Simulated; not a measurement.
Consider the energy change from cell B to cell A (Ag put in). Reaction: cell B + Ag (fcc) → cell A. Negative: the products are lower in energy.

Cell A: a cell of composition Al48Ag2O72, 3.48 g/cm³, lattice held at the given values, so it may be under stress; spin state with PBE: run without spin, k-point mesh 2×2×2.
```xyz
122
Lattice="10.8288 0.0000 0.0000 0.0000 10.8288 0.0000 0.0000 0.0000 10.8288" Properties=species:S:1:pos:R:3 pbc="T T T"
O      6.3255     8.0639     9.0984
O      1.5894     0.6671     1.8354
O      0.6162     3.2606     3.8756
O      5.0562     5.3938     9.5441
O     10.2922     4.7944     9.9004
Al     8.0868     6.6316     7.1297
Al     6.7307     5.2534     4.8880
O      7.0117    10.4825     5.0190
O      8.1498     8.4677     7.1776
Al     1.8052     9.0971     1.6986
O      6.3030     5.4546     3.1701
O      5.0664     5.5036     5.5183
Al     4.3075     2.4628     8.8641
O      1.0228     0.1632     8.5155
Al     1.4253     1.9610     8.1505
O     10.5997     0.4163     3.9772
Al     6.7978     2.9267    10.4305
O      5.8087     1.7710     9.5322
O      4.0687     1.3910     1.8596
Al     5.2711     2.5728     2.4735
Al     7.6155     7.8526     1.4706
Al     4.2102     7.0574     5.5826
Al    10.0393     1.8818    10.5976
Al    10.7205     7.0753     1.9455
Al     2.2294     9.1879     5.5230
O      1.5194     3.8413     8.2182
O      1.3310     1.6972     6.3704
O      3.4904     9.7081     1.8965
Al     8.2624     2.0891     2.0789
O      6.7331     1.7673     3.0305
Al    10.7129     9.9248     7.6144
O      7.1004     6.3144     0.5597
O      2.4699     5.2647     3.6198
Al     9.0601     1.7208     7.0962
O      9.1805     8.8213     4.5879
Al     3.0058     0.2549     3.1172
Al    10.2024     4.0551     2.7537
O      1.8922     9.6285     3.8053
O      9.1952     5.0242     7.1946
O      0.2648     5.2899     1.8789
Al     6.7654     6.1339     9.5251
Al     6.8244    10.6751     3.1312
Al     2.3750    10.2266     9.4798
Al     7.9650    10.7320     0.3852
O     10.0053     0.1534     0.1882
Al     1.4206     6.3152     4.6071
O      4.4062     7.2746     3.7533
O      7.8484     6.5735     5.3370
O      6.7353     8.8165     2.7154
O      0.5783     9.3485     6.0838
Al    10.3013     6.6283     9.5042
O      6.0045     3.5910     1.0636
Al     9.0899     4.1692     8.7605
Al     3.9639     4.8143    10.7842
Al    10.4177     9.2083    10.7704
O      9.6057     5.1261     4.1941
O      0.9820     2.3336    10.2503
O      0.1563     7.3508     3.9263
O      9.3541     0.0063     6.8339
O     10.4693     7.4171     0.2075
Al     9.1506     6.9978     4.1733
Al     4.9727     5.2122     7.5770
O      7.5436     4.2714     9.5997
Al     0.0065     9.3928     4.1440
O     10.0206     8.9920     8.9788
O     10.1348     2.2433     1.7170
O      5.0623     8.4034     6.2842
O      8.4472     3.9049     2.1694
O      4.3091     3.6272     3.4910
O      2.2079     3.4437     1.6844
Al     2.0933     5.4987     1.6914
O      9.6554     2.4039     8.7047
O      2.1898     5.3230    10.6452
O      2.4626     7.4500     5.4862
Al     2.5147     1.9267     0.7198
Al     2.4521     3.3344     3.4420
O      4.9269     1.4722     5.7110
O      2.5968     1.6480     4.2553
Al    10.0621     4.4176     5.7288
O      3.5838     3.1403    10.3106
O      3.4514     9.1420     8.6223
O      1.4248     9.3907    10.7464
O      4.8544    10.2913     3.7721
O      9.8410     2.6404     5.8249
Al     8.2988     9.6423     5.8570
Al     5.2365    10.4028     5.6439
O      5.0466     3.4515     7.5490
Al     1.7164     5.5003     7.4535
Al     3.1370     1.3104     6.0641
Al     4.4438     5.4803     3.2824
Al     0.4072     1.8050     4.8751
O      6.5817     5.9087     7.6677
O      3.9821     5.5479     1.5428
O      7.3293     1.8272     7.2948
Al     1.1228     4.1292     9.9373
Al     6.6651     0.6552     8.4392
O      8.1436     1.9123     0.1856
O      7.1182     3.6677     5.3605
Al     7.1111     4.9572     1.7145
O      8.9032     7.0489     2.4076
O     -0.0325     9.3202     2.1034
O      6.2732    10.8806     1.0522
O      8.5515     6.7910     9.0234
O      3.3157     0.5603    10.4362
Al     8.1083     8.7386     9.0509
Al     5.0859     8.8443     8.0195
O      3.1754     1.5868     7.9152
O      5.6962    10.4370     7.5060
O      8.5201     0.2425     2.2370
Al     4.8961     8.6700     2.7799
O      0.8562     5.2337     5.9119
O      3.4106     5.9722     7.3341
Al     6.0830     2.6614     6.2628
Al    10.5687     0.4284     2.1157
Al     4.5521    -0.1151     0.7399
O      1.7484     7.3202     1.8617
O      8.3732     8.9269     0.2469
O      7.7681    10.5529     9.3680
O      3.3647    10.3810     5.9942
O      0.7743     6.6391     8.3633
Ag     2.6819     7.3531     9.7413
Ag     5.0122     8.0919     0.2605
```

Cell B: a cell of composition Al48AgO72, 3.34 g/cm³, lattice held at the given values, so it may be under stress; spin state with PBE: net moment 1.0 μB a cell, k-point mesh 2×2×2.
```yaml
crystal:
  lattice:
    - [10.82880, 0.00000, 0.00000]
    - [0.00000, 10.82880, 0.00000]
    - [0.00000, 0.00000, 10.82880]
  atoms:
    - { symbol: O, position: [0.58577, 0.74638, 0.84886] }
    - { symbol: O, position: [0.15036, 0.05964, 0.16890] }
    - { symbol: O, position: [0.05689, 0.30033, 0.35772] }
    - { symbol: O, position: [0.46448, 0.50338, 0.87998] }
    - { symbol: O, position: [0.94995, 0.44340, 0.91484] }
    - { symbol: Al, position: [0.74811, 0.61233, 0.65961] }
    - { symbol: Al, position: [0.62194, 0.48477, 0.45070] }
    - { symbol: O, position: [0.64512, 0.96377, 0.46252] }
    - { symbol: O, position: [0.75097, 0.78226, 0.66383] }
    - { symbol: Al, position: [0.16788, 0.84035, 0.15817] }
    - { symbol: O, position: [0.58149, 0.50448, 0.29216] }
    - { symbol: O, position: [0.47017, 0.50778, 0.51083] }
    - { symbol: Al, position: [0.39922, 0.23041, 0.81772] }
    - { symbol: O, position: [0.10129, 0.01026, 0.78524] }
    - { symbol: Al, position: [0.13484, 0.17985, 0.75379] }
    - { symbol: O, position: [0.98019, 0.03872, 0.36617] }
    - { symbol: Al, position: [0.62776, 0.27068, 0.96360] }
    - { symbol: O, position: [0.53644, 0.16378, 0.88036] }
    - { symbol: O, position: [0.37686, 0.12938, 0.17153] }
    - { symbol: Al, position: [0.48740, 0.23990, 0.22831] }
    - { symbol: Al, position: [0.70500, 0.72446, 0.13418] }
    - { symbol: Al, position: [0.38539, 0.64796, 0.52176] }
    - { symbol: Al, position: [0.92688, 0.17395, 0.97784] }
    - { symbol: Al, position: [0.98981, 0.65469, 0.18009] }
    - { symbol: Al, position: [0.20664, 0.84854, 0.50636] }
    - { symbol: O, position: [0.14207, 0.35575, 0.75792] }
    - { symbol: O, position: [0.12266, 0.15503, 0.58899] }
    - { symbol: O, position: [0.33151, 0.89043, 0.16572] }
    - { symbol: Al, position: [0.76314, 0.19202, 0.19158] }
    - { symbol: O, position: [0.61996, 0.15951, 0.27688] }
    - { symbol: Al, position: [0.99236, 0.91593, 0.70159] }
    - { symbol: O, position: [0.65282, 0.58541, 0.05319] }
    - { symbol: O, position: [0.22795, 0.48641, 0.33240] }
    - { symbol: Al, position: [0.83712, 0.15893, 0.65666] }
    - { symbol: O, position: [0.84606, 0.81523, 0.42334] }
    - { symbol: Al, position: [0.27981, 0.02480, 0.28755] }
    - { symbol: Al, position: [0.94203, 0.37520, 0.25553] }
    - { symbol: O, position: [0.18011, 0.88930, 0.34643] }
    - { symbol: O, position: [0.84728, 0.46260, 0.66425] }
    - { symbol: O, position: [0.02335, 0.48950, 0.17443] }
    - { symbol: Al, position: [0.62356, 0.57084, 0.88122] }
    - { symbol: Al, position: [0.63109, 0.98407, 0.28955] }
    - { symbol: Al, position: [0.22141, 0.93387, 0.87875] }
    - { symbol: Al, position: [0.73574, 0.99057, 0.03370] }
    - { symbol: O, position: [0.92519, 0.01412, 0.01787] }
    - { symbol: Al, position: [0.13045, 0.58243, 0.42436] }
    - { symbol: O, position: [0.40619, 0.67118, 0.34908] }
    - { symbol: O, position: [0.72506, 0.60670, 0.49363] }
    - { symbol: O, position: [0.61515, 0.81334, 0.24273] }
    - { symbol: O, position: [0.05387, 0.86545, 0.55703] }
    - { symbol: Al, position: [0.95504, 0.61347, 0.87766] }
    - { symbol: O, position: [0.55659, 0.33106, 0.09956] }
    - { symbol: Al, position: [0.83822, 0.38705, 0.81040] }
    - { symbol: Al, position: [0.35918, 0.45059, 0.99011] }
    - { symbol: Al, position: [0.96446, 0.85030, 0.99294] }
    - { symbol: O, position: [0.88790, 0.47345, 0.38861] }
    - { symbol: O, position: [0.09104, 0.21616, 0.94496] }
    - { symbol: O, position: [0.01359, 0.67976, 0.36340] }
    - { symbol: O, position: [0.86528, 0.00054, 0.63066] }
    - { symbol: O, position: [0.96525, 0.68571, 0.02028] }
    - { symbol: Al, position: [0.84515, 0.64604, 0.38657] }
    - { symbol: Al, position: [0.46036, 0.48325, 0.69948] }
    - { symbol: O, position: [0.69526, 0.39603, 0.88812] }
    - { symbol: Al, position: [0.99930, 0.86728, 0.38148] }
    - { symbol: O, position: [0.92640, 0.83213, 0.82838] }
    - { symbol: O, position: [0.93607, 0.20570, 0.15830] }
    - { symbol: O, position: [0.46438, 0.77488, 0.58351] }
    - { symbol: O, position: [0.78015, 0.35997, 0.20144] }
    - { symbol: O, position: [0.39763, 0.33655, 0.32095] }
    - { symbol: O, position: [0.20337, 0.31771, 0.15477] }
    - { symbol: Al, position: [0.19134, 0.51005, 0.15224] }
    - { symbol: O, position: [0.88959, 0.22265, 0.80553] }
    - { symbol: O, position: [0.19889, 0.49569, 0.98060] }
    - { symbol: O, position: [0.22566, 0.68846, 0.50460] }
    - { symbol: Al, position: [0.23005, 0.17994, 0.06326] }
    - { symbol: Al, position: [0.22588, 0.30901, 0.31701] }
    - { symbol: O, position: [0.45562, 0.13437, 0.52819] }
    - { symbol: O, position: [0.24151, 0.15274, 0.39286] }
    - { symbol: Al, position: [0.93087, 0.40832, 0.53077] }
    - { symbol: O, position: [0.33230, 0.29221, 0.95169] }
    - { symbol: O, position: [0.33025, 0.83160, 0.82054] }
    - { symbol: O, position: [0.13168, 0.86509, 0.99598] }
    - { symbol: O, position: [0.44383, 0.94990, 0.34993] }
    - { symbol: O, position: [0.90902, 0.24396, 0.53885] }
    - { symbol: Al, position: [0.76615, 0.89027, 0.54209] }
    - { symbol: Al, position: [0.48196, 0.95857, 0.52476] }
    - { symbol: O, position: [0.46944, 0.32069, 0.69738] }
    - { symbol: Al, position: [0.15960, 0.51266, 0.68971] }
    - { symbol: Al, position: [0.28981, 0.12104, 0.56001] }
    - { symbol: Al, position: [0.40934, 0.50747, 0.30099] }
    - { symbol: Al, position: [0.03688, 0.16671, 0.45130] }
    - { symbol: O, position: [0.60784, 0.54954, 0.70991] }
    - { symbol: O, position: [0.36720, 0.51621, 0.13899] }
    - { symbol: O, position: [0.67674, 0.16717, 0.67225] }
    - { symbol: Al, position: [0.10343, 0.38421, 0.91539] }
    - { symbol: Al, position: [0.61549, 0.06010, 0.77941] }
    - { symbol: O, position: [0.75132, 0.17573, 0.01765] }
    - { symbol: O, position: [0.65677, 0.33678, 0.49125] }
    - { symbol: Al, position: [0.65700, 0.45822, 0.15822] }
    - { symbol: O, position: [0.82144, 0.65163, 0.22362] }
    - { symbol: O, position: [0.99708, 0.86137, 0.19717] }
    - { symbol: O, position: [0.57681, 0.99729, 0.08790] }
    - { symbol: O, position: [0.79141, 0.62755, 0.83393] }
    - { symbol: O, position: [0.30370, 0.05245, 0.96185] }
    - { symbol: Al, position: [0.75053, 0.80703, 0.83687] }
    - { symbol: Al, position: [0.47131, 0.81359, 0.74490] }
    - { symbol: O, position: [0.29593, 0.14989, 0.72899] }
    - { symbol: O, position: [0.52575, 0.96162, 0.69508] }
    - { symbol: O, position: [0.78423, 0.02035, 0.20566] }
    - { symbol: Al, position: [0.44955, 0.80117, 0.26294] }
    - { symbol: O, position: [0.08074, 0.48280, 0.54592] }
    - { symbol: O, position: [0.31671, 0.55404, 0.67267] }
    - { symbol: Al, position: [0.56216, 0.24567, 0.57766] }
    - { symbol: Al, position: [0.97815, 0.03902, 0.19435] }
    - { symbol: Al, position: [0.41909, 0.99974, 0.06659] }
    - { symbol: O, position: [0.16133, 0.67688, 0.17462] }
    - { symbol: O, position: [0.77334, 0.82468, 0.02231] }
    - { symbol: O, position: [0.71993, 0.97568, 0.86351] }
    - { symbol: O, position: [0.30918, 0.95778, 0.55740] }
    - { symbol: O, position: [0.06836, 0.61585, 0.76778] }
    - { symbol: Ag, position: [0.42234, 0.73183, 0.01152] }
```

Reference: Ag (fcc, Fm-3m), 1 atom in the cell, k-point mesh 26×26×26 on the run's own vectors. Conventional cell: a = b = c = 4.149 Å, α = β = γ = 90.00°.

Computed with an electronic-structure code (plane waves, PAW), its PAW set soft_1, cutoff 420 eV, 500 eV for r2SCAN. The structures are at rest with PBE, within the held lattices; other levels are single points on them. Neutral cells; Fermi-Dirac smearing of at most 0.10 eV in the solids, energies taken to zero width. The lattices are those relaxed with PBE or held as stated, so at other levels the solids can be strained, which adds to the spread. Larger cells are relaxed from a start prepared with the learned potential CHGNet till forces fall under 0.03 eV/Å, which some starts already meet. A dispersion term (D3(BJ), or D4 for r2SCAN) was computed beside these levels and is taken off wherever the name lacks it. Space groups of crystals are read within 0.01 Å. No zero-point or thermal terms. The structures are the rest points that the relaxations reached, not proven lowest. Spin states are those reached from the starting moments, not proven ground states. No correction for cell size.

Problem. Estimate the value that PBE returns for this input.

Solution. 1.56 eV, for cell B + Ag (fcc) → cell A.

Problem. List the value at the remaining levels and say how far they part.

Solution. 
```
Level   value (eV)  less PBE
------  ----------  --------
r2SCAN        1.38     -0.18
```

The levels shown span 0.18 eV, from r2SCAN (1.38) to PBE (1.56).

The program is a first-principles code.
